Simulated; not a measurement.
A computed series for ZnCu2SnS4: pressure series

The parent structure is ZnCu2SnS4 (space group I-4, No. 82; a = 5.3737 Å, c = 10.7548 Å).

Cell and atoms are relaxed at each pressure.

Calculations: PBEsol/PAW, spin-orbit coupling left out.

Notes on the quantities. band gap: uncertain: the Fermi level lies in a band; the base alone.

```tsv
case	band gap	density	c/a ratio
base	0.11 eV	4.70 g/cm³	2.001
pressure 0.9 GPa	0.14 eV	?	2.001
pressure 2.1 GPa	0.18 eV	?	2.002
pressure 4.5 GPa	0.25 eV	4.94 g/cm³	2.002
pressure 9 GPa	0.37 eV	5.15 g/cm³	2.003
pressure 15 GPa	0.51 eV	5.38 g/cm³	2.004
pressure 22.5 GPa	0.65 eV	5.64 g/cm³	2.007
```

**Question.** Some entries are withheld; estimate them.

**Answer.** 
- pressure 0.9 GPa, density: 4.75 g/cm³
- pressure 2.1 GPa, density: 4.82 g/cm³

Load acts through the strain it causes; cell and atoms are relaxed under it. Whether these cells are dynamically stable was not tested. Competing high-pressure phases were not computed. All final runs are without spin polarisation. The zero or small gap of ZnCu2SnS4 can change with the level of theory.
